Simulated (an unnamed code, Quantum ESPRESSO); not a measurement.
An unnamed-code input for a relaxation of cell and atoms of CaBr₂ (Pnnm, 6 atoms in the cell) (DFT, PBEsol, plane waves, PAW files made with PBE):

Unnamed-code input:
```yaml
# CaBr2
crystal:
  lattice:
    - [6.65497000, 0.00000000, 0.00000000]
    - [0.00000000, 6.90553000, 0.00000000]
    - [0.00000000, 0.00000000, 4.36577000]
  atoms:
    - { symbol: Ca, position: [0.00000000, 0.00000000, 0.00000000] }
    - { symbol: Ca, position: [0.50000000, 0.50000000, 0.50000000] }
    - { symbol: Br, position: [0.27545000, 0.32747000, 0.00000000] }
    - { symbol: Br, position: [0.72455000, 0.67253000, 0.00000000] }
    - { symbol: Br, position: [0.77545000, 0.17253000, 0.50000000] }
    - { symbol: Br, position: [0.22455000, 0.82747000, 0.50000000] }
kpoints:
  mp_grid:
    grid: [2, 2, 3]
hamiltonian:
  xc: pbesol
  pseudopotentials:
    paw: { folder: ./paw }
    kind: paw
scf:
  occupations:
    method: fixed
relax:
  cell: {}
output:
  forces: true
  eigenvalues: true
  stress: true
```

Task: Write the same calculation as an input for Quantum ESPRESSO.

Result: One input that does it (others would too):

```fortran
&CONTROL
   calculation = 'vc-relax',
   outdir = './out',
   pseudo_dir = './',
/
&SYSTEM
   ibrav = 0,
   nat = 6,
   ntyp = 2,
   ecutwfc = 40,
   ecutrho = 200,
   occupations = 'fixed',
   nbnd = 28,
/
&ELECTRONS
   conv_thr = 1.0d-9,
/
&IONS
/
&CELL
/
ATOMIC_SPECIES
Ca    40.0780  ca_pbesol_v1.uspp.F.UPF
Br    79.9040  br_pbesol_v1.4.uspp.F.UPF
CELL_PARAMETERS {angstrom}
   6.6549700000     0.0000000000     0.0000000000
   0.0000000000     6.9055300000     0.0000000000
   0.0000000000     0.0000000000     4.3657700000
ATOMIC_POSITIONS {crystal}
Ca    0.0000000000    0.0000000000    0.0000000000
Ca    0.5000000000    0.5000000000    0.5000000000
Br    0.2754500000    0.3274700000    0.0000000000
Br    0.7245500000    0.6725300000    0.0000000000
Br    0.7754500000    0.1725300000    0.5000000000
Br    0.2245500000    0.8274700000    0.5000000000
K_POINTS {automatic}
2 2 3  0 0 0
```

Basis, cutoffs, solver keys and any potentials are the target program's own. This input uses DFT, PBEsol, plane waves, GBRV 1.5 ultrasoft (PBESOL) pseudopotentials.

The starting cell comes from a database of computed structures (which also holds hypothetical and non-ambient phases and stackings), without a prior relaxation at this level.
